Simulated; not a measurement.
The parent structure is Mg2Sn (space group Fm-3m, No. 225; a = 6.746 Å).

The change: a hydrostatic pressure of 4.2 GPa.

Levels (PAW): PBEsol (420 eV, without spin-orbit coupling); r2SCAN (500 eV, scalar-relativistic without spin-orbit coupling); HSE06 (420 eV, without spin-orbit coupling).

One geometry, relaxed with PBEsol, under each level:

Notes on the quantities. hole mass: degenerate bands, along [100].

```csv
level,band gap,hole mass,pressure
PBEsol,zero,–,4.2 GPa
r2SCAN,(withheld),(withheld),(withheld)
HSE06,(withheld),–,–
```

Question: Give the withheld r2SCAN and HSE06 results.

Answer: 
- r2SCAN, band gap: 0.33 eV
- r2SCAN, hole mass: 0.14, 0.24, 0.24 mₑ (at Γ)
- r2SCAN, pressure: 4.9 GPa
- HSE06, band gap: 0.37 eV

Single points use the geometry relaxed with PBEsol. Their cutoffs differ, which shifts pressures a little. The hybrid gap comes from the SCF mesh plus the semilocal run's edge points and a few special points and is an upper bound. Load acts through the strain it causes; cell and atoms are relaxed under it. Effective masses come from finite differences of ±0.01 Å⁻¹. Whether these cells are dynamically stable was not tested. Gaps under 0.05 eV, about the width of the smearing, are given as zero.
